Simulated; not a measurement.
Base system: PbTiO3 in the cubic perovskite structure (space group Pm-3m, No. 221; a = 3.935 Å). Axes: x, y, z lie along the cube axes.

All numbers come from r2SCAN, spin-orbit coupling left out.

One thing is altered: the cell is scaled by 1.0120 in all directions, atoms relaxed at fixed cell.

**Question.** Predict the stress tensor and what it implies for the stiffness.

**Answer.** Stress of the strained cell less that of the base (GPa, compression positive):
```
  -6.37    0.00    0.00
   0.00   -6.37    0.00
   0.00    0.00   -6.37
```

Then B = −ΔP/(ΔV/V₀) with ΔV/V₀ = 0.0364 gives secant stiffness values (nonlinear terms included at this strain): B ≈ 175 GPa.

As a check, the harmonic strain energy −½ V₀ Δσ:ε is 8.7 meV/atom; the computed energy rise is 9.1 meV/atom.

Whether these cells are dynamically stable was not tested. All final runs are without spin polarisation. Many cubic perovskites are stable only at high temperature; tilts and polar distortions were not tested. This is not the structure that PbTiO3 has at room temperature and ambient pressure.
